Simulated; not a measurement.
## monolayer SnSe in a hypothetical litharge-type structure (P4/nmm, not the known puckered layer): band-edge transport data

```yaml
crystal:
  lattice:
    - [5.23512, 0.00000, 0.00000]
    - [0.00000, 5.23512, 0.00000]
    - [0.00000, 0.00000, 18.79633]
  atoms:
    - { symbol: Sn, position: [0.50000, 0.00000, 0.55938] }
    - { symbol: Sn, position: [0.00000, 0.50000, 0.44062] }
    - { symbol: Se, position: [0.00000, 0.00000, 0.50000] }
    - { symbol: Se, position: [0.50000, 0.50000, 0.50000] }
```

The numbers are results of PBEsol, rigid bands (plane waves, PAW, scalar-relativistic), not measurements. Condition of this run: biaxial strain +3 %. How the cell was made: cell and atoms relaxed with PBEsol, then loaded as said.

```json
{
 "band_gap": "1.16 eV",
 "electron conductivity mass (300 K, dilute)": "0.58 mₑ",
 "effective density of states N_c (300 K)": "5.2e13 cm⁻²",
 "Seebeck coefficient, n-type 1.9e12 cm⁻², 300 K": "-447 μV/K"
}
```

Rigid bands; masses and Seebeck coefficients take one relaxation time τ for all states and one kind of carrier; polarons and phonon drag are left out. Spin-orbit coupling is left out.
